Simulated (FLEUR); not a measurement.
# Input and output of a self-consistent single point for InSb (F-43m, 2 atoms in the cell) (FLEUR)

Level of theory: revPBE, all-electron FLAPW (FLEUR), scalar-relativistic valence.

Input:

Input of the input generator:

```
InSb
&input film=f /
0.0000000000 6.3050901121 6.3050901121
6.3050901121 0.0000000000 6.3050901121
6.3050901121 6.3050901121 0.0000000000
1.0
1.0 1.0 1.0

2
49 0.0000000000 0.0000000000 0.0000000000
51 0.2500000000 0.2500000000 0.2500000000

&comp jspins=1 /
&exco xctyp='rpbe' /
&kpt div1=8 div2=8 div3=8 gamma=t /
&end /
```

```xml
<?xml version="1.0" encoding="UTF-8" standalone="no"?>
<fleurInput fleurInputVersion="0.39">
   <comment>
      InSb                                                                                                
   </comment>
   <calculationSetup>
      <cutoffs Kmax="4.0" Gmax="16.0" GmaxXC="16.0" numbands="0"/>
      <scfLoop itmax="60" minDistance="0.00001" maxIterBroyd="15" imix="Anderson" alpha="0.05" precondParam="0.0" spinf="2.0"/>
      <coreElectrons ctail="T" frcor="F" kcrel="0" coretail_lmax="0"/>
      <xcFunctional name="rpbe" relativisticCorrections="F"/>
      <magnetism jspins="1"/>
      <soc l_soc="F" theta="0.0" phi="0.0" spav="F"/>
      <expertModes spex="0" secvar="F"/>
      <geometryOptimization l_f="T" forcealpha="1.0" forcemix="BFGS" epsdisp="0.00001" epsforce="0.00001"/>
      <ldaU l_linMix="F" mixParam="0.05" spinf="1.0"/>
   </calculationSetup>
   <cell>
      <bzIntegration valenceElectrons="28.0" mode="hist" fermiSmearingEnergy="0.00499791">
         <kPointListSelection listName="default-1"/>
         <!-- k-points included here -->
         <xi:include xmlns:xi="http://www.w3.org/2001/XInclude" href="kpts.xml"> </xi:include>
      </bzIntegration>
      <!-- symmetry operations included here -->
      <xi:include xmlns:xi="http://www.w3.org/2001/XInclude" href="sym.xml"> </xi:include>
      <bulkLattice scale="1.0">
         <bravaisMatrix>
            <row-1>    0.0000000000000000     6.3050901121000003     6.3050901121000003</row-1>
            <row-2>    6.3050901121000003     0.0000000000000000     6.3050901121000003</row-2>
            <row-3>    6.3050901121000003     6.3050901121000003     0.0000000000000000</row-3>
         </bravaisMatrix>
      </bulkLattice>
   </cell>
   <atomSpecies>
      <species name="Indium (In)" element="In" atomicNumber="49">
         <mtSphere radius="2.50" gridPoints="879" logIncrement="0.015"/>
         <atomicCutoffs lmax="10" lnonsphr="8"/>
         <electronConfig flipSpins="F">
            <coreConfig>(1s1/2) (2s1/2) (2p1/2) (2p3/2) (3s1/2) (3p1/2) (3p3/2) (4s1/2) (3d3/2) (3d5/2) (4p1/2) (4p3/2)</coreConfig>
            <valenceConfig>(5s1/2) (4d3/2) (4d5/2) (5p1/2) (5p3/2)</valenceConfig>
            <stateOccupation state="(5p1/2)" spinUp="0.1666666666667" spinDown="0.1666666666667"/>
            <stateOccupation state="(5p3/2)" spinUp="0.3333333333333" spinDown="0.3333333333333"/>
         </electronConfig>
         <energyParameters s="5" p="5" d="5" f="4"/>
         <lo type="SCLO" l="2" n="4" eDeriv="0"/>
      </species>
      <species name="Antimony (Sb)" element="Sb" atomicNumber="51">
         <mtSphere radius="2.50" gridPoints="879" logIncrement="0.015"/>
         <atomicCutoffs lmax="10" lnonsphr="8"/>
         <electronConfig flipSpins="F">
            <coreConfig>(1s1/2) (2s1/2) (2p1/2) (2p3/2) (3s1/2) (3p1/2) (3p3/2) (4s1/2) (3d3/2) (3d5/2) (4p1/2) (4p3/2)</coreConfig>
            <valenceConfig>(5s1/2) (4d3/2) (4d5/2) (5p1/2) (5p3/2)</valenceConfig>
            <stateOccupation state="(5p1/2)" spinUp="0.5" spinDown="0.5"/>
            <stateOccupation state="(5p3/2)" spinUp="1.0" spinDown="1.0"/>
         </electronConfig>
         <energyParameters s="5" p="5" d="5" f="4"/>
         <lo type="SCLO" l="2" n="4" eDeriv="0"/>
      </species>
   </atomSpecies>
   <atomGroups>
      <atomGroup species="Indium (In)">
         <relPos label="                   1">.0000000000 .0000000000 .0000000000</relPos>
         <force calculate="T" relaxXYZ="TTT"/>
      </atomGroup>
      <atomGroup species="Antimony (Sb)">
         <relPos label="                   2">1.000/4.000 1.000/4.000 1.000/4.000</relPos>
         <force calculate="T" relaxXYZ="TTT"/>
      </atomGroup>
   </atomGroups>
   <output dos="F" band="F" slice="F">
      <checks vchk="F" cdinf="F"/>
      <bandDOS minEnergy="-.5*Htr" maxEnergy="0.5*Htr" sigma="0.015" storeEVData="T"/>
      <vacuumDOS vacdos="F" integ="F" star="F" nstars="0" locx1="0.0" locy1="0.0" locx2="0.0" locy2="0.0" nstm="0" tworkf="0.0"/>
      <unfoldingBand unfoldBand="F" supercellX="1" supercellY="1" supercellZ="1"/>
      <plotting iplot="0" polar="F">
         <plot TwoD="T" vec1="  1.0  0.0  0.0" vec2="  0.0  1.0  0.0" vec3="  0.0  0.0  1.0" zero="  0.0  0.0  0.0" file="plot"/>
      </plotting>
      <chargeDensitySlicing numkpt="0" minEigenval="0.0" maxEigenval="0.0" nnne="0" pallst="F"/>
      <specialOutput eonly="F"/>
      <magneticCircularDichroism mcd="F" energyLo="-10.0" energyUp="0.0"/>
   </output>
  <!-- We include the file relax.xml here to enable relaxations (see documentation) -->
  <xi:include xmlns:xi="http://www.w3.org/2001/XInclude" href="relax.xml"> <xi:fallback/> </xi:include>
</fleurInput>
```

Output (repeated stretches shortened):

```
      Welcome to FLEUR        (www.flapw.de)
      MaX-Release 8.1          (www.max-centre.eu)

 ========== k-point set info ==========
 Selected k-point list: default-1
 k-point list type: mesh
 8 x 8 x 8
 Number of k points: 29

 ------------Calculation Setup---------------------------
 Number of basis functions:          570
 Iteration:     1   Distance:       4.03953423 me/bohr^3
 Iteration:     2   Distance:       3.77058068 me/bohr^3
 Iteration:     3   Distance:       1.90622272 me/bohr^3
 Iteration:     4   Distance:       0.51083665 me/bohr^3
 Iteration:     5   Distance:       0.44835944 me/bohr^3
 Iteration:     6   Distance:       0.07175967 me/bohr^3
   [... 4 lines left out ...]
 Iteration:    11   Distance:       0.00067089 me/bohr^3
 Iteration:    12   Distance:       0.00025101 me/bohr^3
 Iteration:    13   Distance:       0.00015459 me/bohr^3
 Iteration:    14   Distance:       0.00002435 me/bohr^3
 Iteration:    15   Distance:       0.00000795 me/bohr^3

 Run finished successfully
 Stop message:
   Structural relaxation: Done

[file out, last iteration]
             iter=     16
          p o t e n t i a l   g e n e r a t o r
[...]
          integral of pseudo charge density inside the slab=        0.000000   0.000000
     coulomb potential in the interstitial region:
          density-coulomb potential integrals
          total density-coulomb potenti   -20066.1104818212
          density-effective potential integrals for spin  1
          total density-effective poten   -2.0497849493E+04
          charge density-energy density integrals
          total charge density-energy d   -3.3124472069E+02
 Updated energy parameters for spin:           1
  Atom    1 5s branch from -4.08 to  0.99 htr. ; e_l = -0.0521
  Atom    1 5p branch from -2.54 to  1.66 htr. ; e_l =  0.1280
  Atom    1 5d branch from -0.30 to  2.87 htr. ; e_l =  0.3166
  Atom    1 4f branch from -9.99 to  1.94 htr. ; e_l =  0.4560
  Atom    1 4d branch from-15.56 to -0.30 htr. ; e_l(l -0.3667
  Atom    2 5s branch from -5.12 to  0.59 htr. ; e_l = -0.1933
  Atom    2 5p branch from -3.39 to  1.27 htr. ; e_l =  0.0422
  Atom    2 5d branch from -0.85 to  2.47 htr. ; e_l =  0.2512
  Atom    2 4f branch from -9.99 to  1.68 htr. ; e_l =  0.4020
  Atom    2 4d branch from-18.58 to -0.85 htr. ; e_l(l -0.8809
[...]
 fermi energy and band-weighting factors:
at   0.00000   0.00000   0.00000   k-weight:    0.001953
   22 eigenvalues :
   -0.883299   -0.883299   -0.883299   -0.882892   -0.882892   -0.368955   -0.368955   -0.368955
   -0.366673   -0.366673   -0.211650    0.139661    0.161894    0.161894    0.161894    0.272068
    0.272068    0.272068    0.376566    0.463364    0.463364    0.488320
   [... 2 blocks of this kind left out ...]

[...]
FERMIE:
          first approx. to ef    (T=0)  :   0.161894 htr   (energy of the highest occ. eigenvalue)
          number of occ. states  (T=0)  :        406
          first approx. to seigv (T=0)  : -12.459154 htr
          sum of weights of occ. states :  14.000000
          sum of semicore charge        :   0.000000 e
FERHIS:  Fermi-Energy by histogram:
          bandgap                     :   0.000000 htr
          charge neutrality (T=0)     :   0.000000    (zero if the highest occ. eigenvalue is "entirely" occupied)
     EF_NEWTON:  Adjust Fermi-Energy by Newton-Method.
               Number of iterations needed  :   5
               The error in the weight is   : -0.12449E-10
               The error in ef is           :  0.92412E-11 htr
     -->  new fermi energy            :   0.169169 htr
          valence charge              :  28.000000 e
          actual charge blw ef-8kt    :  26.925781 e
          actual charge blw ef+8kt    :  28.000000 e
          number of occ. states       :       411
          sum of the valence weights  :   14.000000
          entropy         :   0.056564 *kb htr/K =   0.00000 htr/K
          sum of val. single particle energies:       -12.4589759297 htr
 Direct bandgap for spin            1 :    3.2947952217270871E-002  Htr
 at k-point            2  with k-vector    0.0000000000000000        0.0000000000000000       0.12500000000000000
          valence density: spin= 1
[...]
     l-like charge
     atom     s        p        d        f        total
 -->  1    0.77963  0.53346  9.79365  0.00884   11.11761
 -->  2    1.26639  1.53451  9.95816  0.00554   12.76621
          total charge for spin  1=   28.000000
          interst. charge =       4.116180
          mt charge=             11.117613   12.766207
          total charge  =   28.000000
          z= 49.     r(1)=  0.476740E-05     dx= 0.015000     m.t.index= 879
               n    l     j    energy       weight
               1.   0.   0.5-1019.0317      2.0000
               2.   0.   0.5 -152.2652      2.0000
               2.   1.   0.5 -141.9568      2.0000
   [... 9 lines left out ...]
          atom type    1  (spin 1)
          kinetic energy=  0.607182328080E+04     sum of the eigenvalues= -0.354106224610E+04
          0.00441610  electrons lost from core.
          z= 51.     r(1)=  0.476740E-05     dx= 0.015000     m.t.index= 879
               n    l     j    energy       weight
               1.   0.   0.5-1112.6533      2.0000
               2.   0.   0.5 -168.9664      2.0000
               2.   1.   0.5 -158.0332      2.0000
   [... 9 lines left out ...]
          atom type    2  (spin 1)
          kinetic energy=  0.669456486731E+04     sum of the eigenvalues= -0.392009032913E+04
          0.00131535  electrons lost from core.
          total charge for spin  1=  100.000000
          interst. charge =       4.121879
          mt charge=             47.113202   48.764919
          total charge  =  100.000000
          zc=   100.000000     qfix=    1.000000
     t o t a l  e n e r g y
          sum of eigenvalues =             -7473.6115511566
          density-coulomb potential int   -20066.1104818212
          density-effective potential i   -20497.8494925004
          charge density-ex.-corr.energ     -331.2447206936
          el.-nucl. inter. diff. m.t.       7125.4327684480
          Madelung term for atom type:       -21.0340825171
          el.-nucl. inter. diff. m.t.       7855.7323045702
          Madelung term for atom type:       -25.1450092420
 ---->    total energy=                   -12367.4061850378 htr
 ---->    (input%tkb*entropy) TS=              0.0002827013 htr
 ---->    free energy=                    -12367.4064677390 htr
      extrapolation for T->0
 ---->    total electron energy=          -12367.4063263884 htr
 ***** TOTAL FORCES ON ATOMS *****
 TOTAL FORCE FOR ATOM TYPE=  1  X=  0.000   Y=  0.000   Z=  0.000
                       FX_TOT= 0.000000 FY_TOT= 0.000000 FZ_TOT= 0.000000
 TOTAL FORCE FOR ATOM TYPE=  2  X=  3.153   Y=  3.153   Z=  3.153
                       FX_TOT= 0.000000 FY_TOT= 0.000000 FZ_TOT= 0.000000
 Structural relaxation: Done
```

The run converged in 15 iterations. FLEUR gives forces in its relaxation mode, with a further iteration, so its stop message speaks of a relaxation.

The starting cell comes from a database of computed structures (which also holds hypothetical and non-ambient phases and stackings), without a prior relaxation at this level. Its lattice was rescaled by a random factor within 2.5 % of one. Spin-orbit coupling is off. Values depend on the basis (sphere radii, cutoffs, local orbitals), which need not be converged. No gap is read from this output. The log's line on a gap gives a spacing of levels on this mesh, which the program prints for metals too.

Cost on one core of a shared machine: roughly 1 min.
